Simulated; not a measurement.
Consider Li2S in the anti-fluorite structure (space group Fm-3m, No. 225).

```xyz
3
Lattice="0.0000 2.8528 2.8528 2.8528 0.0000 2.8528 2.8528 2.8528 0.0000" Properties=species:S:1:pos:R:3 pbc="T T T"
Li     1.4264     1.4264     1.4264
Li     4.2792     4.2792     4.2792
S      0.0000     0.0000     0.0000
```

Cartesian axes are those of the cell as printed.

All numbers come from PBE, no spin-orbit coupling.

Before the change:

The smallest direct gap is 4.25 eV and the valence-band top at Γ comes out as 0.00, 0.00, 0.00 eV. The band gap comes out as 3.39 eV.

Now apply this change: uniaxial strain ε_zz = −1.50 %, all other strain components held at zero; the atoms relax in the strained cell.

**Question.** Estimate the effect on the smallest direct gap, valence-band top at Γ and band gap.

**Answer.** The smallest direct gap rises by 0.04 eV, from 4.25 eV to 4.29 eV; the valence-band top at Γ (three highest levels, from the VBM) changes from 0.00, 0.00, 0.00 eV to 0.00, -0.05, -0.05 eV; the band gap drops by 0.08 eV (3.39 eV → 3.31 eV).

No phonon test of stability was made.
